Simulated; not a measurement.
Base system: Yb in the fcc (Cu type) structure (space group Fm-3m, No. 225; a = 5.067 Å; relaxed with 0.1 eV smearing). Axes: x, y, z lie along the cube axes.

Calculations: plane-wave PAW DFT at the PBEsol level (unnamed code 420 eV), spin-orbit coupling left out, earlier PAW set.

For the base:

| Quantity | Result |
|---|---|
| Pressure | 0.0 GPa |

Perturbation: biaxial strain +1.48 %, plane normal [111], relaxed out of plane (Cartesian); in-plane vectors clamped, the third vector and the atoms free.

Problem. Predict the new energy relative to the base.

Solution. The energy goes up by 2.4 meV/atom.

Problem. Estimate the effect on the pressure.

Solution. The pressure (mean of the normal stresses, compression positive) goes from zero to -0.5 GPa.

Problem. What happens to the ratio −ε⊥/ε∥?

Solution. The ratio −ε⊥/ε∥ amounts to 0.15.

The state of the 4f shell was not checked for lower solutions. No phonon test of stability was made. Seeded moments were not kept for the base. All final runs are without spin polarisation.
